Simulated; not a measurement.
# CsSnI3, alloy series

Start from CsSnI₃ in the cubic perovskite structure (space group Pm-3m, No. 221; a = 6.2713 Å).

The other end (x = 1) is CsMoI₃ in the cubic perovskite structure (space group Pm-3m, No. 221; ferromagnetic; a hypothetical phase, not in the database extracts checked): 40.81 Å³/atom, gap zero; this end may not be an ambient phase.

Mo replaces a fraction x of Sn; each row is one arrangement (x, atoms in the cell, starting space group or random), fully relaxed.

The values are results of plane-wave PAW DFT at the PBE level (unnamed code 420 eV), no spin-orbit coupling, not measurements.

Notes on the quantities. mixing energy: to 0.01 eV only: unlike meshes or grids; against an end that may be hypothetical; deviation of the volume from the linear: Vegard-type) interpolation.

```csv
case,mixing energy,deviation of the volume from the linear,density,shortest interatomic distance
base,–,–,4.26 g/cm³,3.136 Å
"x(Mo) = 0.5, 10 atoms, Fm-3m",0.00 eV/atom,-0.4 %,4.59 g/cm³,2.894 Å
"x(Mo) = 0.5, 10 atoms, P4/mmm (arrangement B)",+0.01 eV/atom,+0.3 %,4.56 g/cm³,2.847 Å
"x(Mo) = 0.5, 10 atoms, P4/mmm (arrangement A)",+0.01 eV/atom,-0.1 %,4.58 g/cm³,2.878 Å
```

Other magnetic orders, which the real material may have, were not ruled out. These are small ordered cells, not random alloys; other orderings at the same x differ. Spin-orbit coupling, missing from the scalar runs, can matter with I. Stability against distortions was not tested. Many cubic perovskites are stable only at high temperature; tilts and polar distortions were not tested.
